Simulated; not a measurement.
Band offset of GaAs/ZnSe (110) on GaAs by the potential line-up, from a (110) superlattice of 16 layers of GaAs and 4 of ZnSe (both in the zinc blende type), in-plane lattice that of GaAs; the cell holds Ga16As16Zn4Se4; the substrate's cell, relaxed on its own mesh, departs from cubic by 0.1 %. Offsets are the edge of ZnSe less that of GaAs.

Values marked by level come from PBE (plane waves to 420 eV, PAW); HSE06 (plane waves to 420 eV, PAW). Geometries and values that name no level are of the first. Spin–orbit coupling is left out; PBE gaps are too small against experiment. Its k-point mesh 8×6×1, Fermi–Dirac width 0.01 eV. HSE06 ran on meshes of its own (5×4×5); its edges and gaps are taken over the mesh and over extra points off it, mostly where PBE has its edges.

| quantity (eV) | GaAs | ZnSe |
|---|---|---|
| valence edge over the bulk's mean potential (HSE06) | 1.198 | 0.721 |
| conduction edge over the same (HSE06) | 2.193 | 2.955 |

In the superlattice the mean electrostatic potential energy in ZnSe lies -0.506 eV against that in GaAs (PBE).

**Question.** Work out the offsets and the type of alignment.

**Answer.** Valence: 0.721 − (1.198) + (-0.506) = -0.98 eV. Conduction: 2.955 − (2.193) + (-0.506) = +0.26 eV. The junction is type I (straddling).
